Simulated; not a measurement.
Effect of pressure −2 GPa on Mg2Sn

Base system: Mg2Sn (space group Fm-3m, No. 225; a = 6.746 Å).

Perturbation: a negative pressure, −2 GPa.

The values are results of PBEsol (plane waves to 420 eV, PAW, spin-orbit coupling left out), not measurements. k-mesh 12×12×12 (Γ-centred); smearing 0.05 eV (Fermi–Dirac).

| quantity | base | changed | shift |
|---|---|---|---|
| volume per atom | 25.58 Å³ | 26.93 Å³ | +1.35 Å³ |
| density | 3.62 g/cm³ | 3.44 g/cm³ | -0.18 g/cm³ |
| lattice parameter a | 6.746 Å | 6.862 Å | +0.116 Å |
| shortest interatomic distance | 2.921 Å | 2.971 Å | +0.050 Å |
| enthalpy H = E + PV relative to the base's energy | – | -0.33 eV/atom | – |
| band gap | zero | zero | – |

Final structure:

```
CELL_PARAMETERS angstrom
      0.00000     3.43119     3.43119
      3.43119     0.00000     3.43119
      3.43119     3.43119     0.00000
ATOMIC_POSITIONS crystal
  Sn 0.00000 0.00000 0.00000
  Mg 0.25000 0.25000 0.25000
  Mg 0.75000 0.75000 0.75000
```

Load acts through the strain it causes; cell and atoms are relaxed under it. No phonon test of stability was made.

The program is a code for electronic structure.
